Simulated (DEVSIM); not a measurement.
Structure: Cr/ZrO2/p-GaAs capacitor, at 300 K.

```csv
layer (left to right),material,thickness (nm),Na (cm⁻³)
1,ZrO2,28.0,-
2,GaAs,1300,4.8e16
```

Metal gate on the left, work function 4.5 eV. Fixed charge at the semiconductor interface 0 cm⁻² (in units of +e); no interface traps.

The device is made up for the run: typed textbook-type constants, with dimensions and the other settings drawn at random. Values at 300 K.

| parameter | ZrO2 | GaAs |
|---|---|---|
| gap (eV) | 5.7 | 1.424 |
| affinity (eV) | 2.6 | 4.07 |
| permittivity | 25 | 12.9 |
| Nc (cm⁻³) | - | 4.7e17 |
| Nv (cm⁻³) | - | 9e18 |

Simulated with DEVSIM: 1D Poisson equation in equilibrium, Boltzmann statistics, complete ionisation; no quantum confinement or tunnelling. Metal contacts follow the ideal Schottky-Mott rule: no Fermi-level pinning, no interface dipoles.

### Question
Tabulate band edges, carrier densities and field at 0.1 V on the gate.

### Answer
Energies count from the Fermi level of the right contact; mesh points crowd at the junctions.

```csv
x (μm),Ec (eV),Ev (eV),n (cm⁻³),p (cm⁻³),field (V/cm)
0.000,1.800,-3.900,< 1e2,< 1e2,53000
0.001322,1.807,-3.893,< 1e2,< 1e2,53000
0.004188,1.822,-3.878,< 1e2,< 1e2,53000
0.009875,1.852,-3.848,< 1e2,< 1e2,53000
0.02106,1.912,-3.788,< 1e2,< 1e2,53000
0.02537,1.935,-3.765,< 1e2,< 1e2,53000
0.02736,1.945,-3.755,< 1e2,< 1e2,53000
0.02890,0.488,-0.936,3.0e9,1700,100000
0.03149,0.514,-0.910,1.1e9,4600,100000
0.03697,0.568,-0.856,1.3e8,38000,97000
0.04967,0.685,-0.739,1400000,3500000,88000
0.09202,0.999,-0.425,< 1e2,6.4e11,60000
0.1688,1.262,-0.162,< 1e2,1.7e16,12000
0.3360,1.289,-0.135,< 1e2,4.8e16,≈ 0
0.8490,1.289,-0.135,< 1e2,4.8e16,≈ 0
1.109,1.289,-0.135,< 1e2,4.8e16,≈ 0
1.228,1.289,-0.135,< 1e2,4.8e16,≈ 0
1.284,1.289,-0.135,< 1e2,4.8e16,≈ 0
1.313,1.289,-0.135,< 1e2,4.8e16,≈ 0
1.322,1.289,-0.135,< 1e2,4.8e16,≈ 0
1.326,1.289,-0.135,< 1e2,4.8e16,≈ 0
1.328,1.289,-0.135,< 1e2,4.8e16,≈ 0
```
